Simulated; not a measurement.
# A computed series for SrO: thickness series

Start from SrO in the rock salt structure (space group Fm-3m, No. 225; a = 5.195 Å). Axes: x, y, z lie along the cube axes.

Free-standing slabs (2 atom(s) a layer) normal to the z axis with 15 Å of vacuum; in-plane cell held at bulk.

Calculations: Kohn–Sham DFT with the PBE functional, run with PAW and 420 eV plane waves, spin-orbit coupling left out, earlier PAW set.

Notes on the quantities. excess energy per area of both faces: slab less bulk energy over the cell's area: twice a surface energy; layer's space group: with vacuum.

| change | band gap | excess energy per area of both faces | thickness between the outermost nuclei | shortest interatomic distance | layer's space group |
|---|---|---|---|---|---|
| base | 3.33 eV | – | – | 2.598 Å | – |
| 1 layer | 1.74 eV | – | – | 2.598 Å | P4/mmm (No. 123) |
| 2 layers | 2.14 eV | 0.95 J/m² | 2.53 Å | 2.435 Å | P4/nmm (No. 129) |
| 3 layers | 2.36 eV | 1.03 J/m² | 5.12 Å | 2.515 Å | P4/mmm (No. 123) |
| 4 layers | 2.42 eV | 1.01 J/m² | 7.72 Å | 2.496 Å | P4/nmm (No. 129) |
| 5 layers | 2.47 eV | 1.02 J/m² | 10.32 Å | 2.502 Å | P4/mmm (No. 123) |
| 6 layers | 2.48 eV | 1.01 J/m² | 12.91 Å | 2.500 Å | P4/nmm (No. 129) |
| 7 layers | 2.50 eV | 1.01 J/m² | 15.51 Å | 2.500 Å | P4/mmm (No. 123) |

Slab and bulk use different k-meshes, which limits the precision of the excess energy. Stability against distortions was not tested.
